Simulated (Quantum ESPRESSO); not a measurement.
# Relaxation of cell and atoms of GeO2 (P3_121, 9 atoms in the cell) at several settings

```
GeO2
1.0
    5.08819     0.00000     0.00000
   -2.54409     4.40650     0.00000
    0.00000     0.00000     5.79000
Ge O
3 6
Direct
  0.55065   0.55065   0.00000
  0.44935   0.00000   0.33333
  0.00000   0.44935   0.66667
  0.30465   0.39560   0.75600
  0.60440   0.90905   0.08933
  0.09095   0.69535   0.42267
  0.39560   0.30465   0.24400
  0.90905   0.60440   0.91067
  0.69535   0.09095   0.57733
```

Base: revPBE, GBRV 1.5 ultrasoft (PBE) pseudopotentials (Quantum ESPRESSO). Its settings: ecutwfc = 50 Ry; ecutrho = 250 Ry; occupations = fixed; input_dft = revpbe; potentials = {Ge: ge_pbe_v1.4.uspp.F.UPF, O: o_pbe_v1.2.uspp.F.UPF}; K_POINTS = automatic 4 4 3 0 0 0; nbnd = 47; conv_thr = 1e-10 Ry; mixing_beta = 0.3. Starting volume 14.42 Å³ per atom.

Each line gives the change from the base single point and the result:

- calculation: scf → vc-relax; tprnfor: true → default; tstress: true → default; ecutwfc: 50 Ry → 30 Ry; ecutrho: 250 Ry → 150 Ry: pressure -9.42 GPa; largest force (vector length) 0.015 eV/Å; final cell a = b = 4.878 Å, c = 5.624 Å, α = β = 90.00°, γ = 120.00°; final volume per atom 12.88 Å³; relaxation steps 13; free energy against the base single point 195.0 meV/atom. The shrunken cell is an artefact of too low a cutoff (Pulay stress), not a relaxed structure to use: the cell relaxes with the plane waves of the starting cell, and the pressure printed is from a last run with the basis set up anew. The energy difference also contains the change of cutoff.
- calculation: scf → vc-relax; tprnfor: true → default; tstress: true → default; press: default → 50 kbar: pressure 4.93 GPa; largest force (vector length) 0.003 eV/Å; final cell a = b = 4.921 Å, c = 5.699 Å, α = β = 90.00°, γ = 120.00°; final volume per atom 13.28 Å³; relaxation steps 11; free energy against the base single point 20.1 meV/atom.
- calculation: scf → vc-relax; tprnfor: true → default; tstress: true → default: pressure -0.02 GPa; largest force (vector length) 0.006 eV/Å; final cell a = b = 5.1608 Å, c = 5.8144 Å, α = β = 90.00°, γ = 120.00°; final volume per atom 14.90 Å³; relaxation steps 12; free energy against the base single point -5.8 meV/atom.

The starting cell comes from a database of computed structures (which also holds hypothetical and non-ambient phases and stackings), without a prior relaxation at this level. Its lattice was rescaled by a random factor within 2.5 % of one.
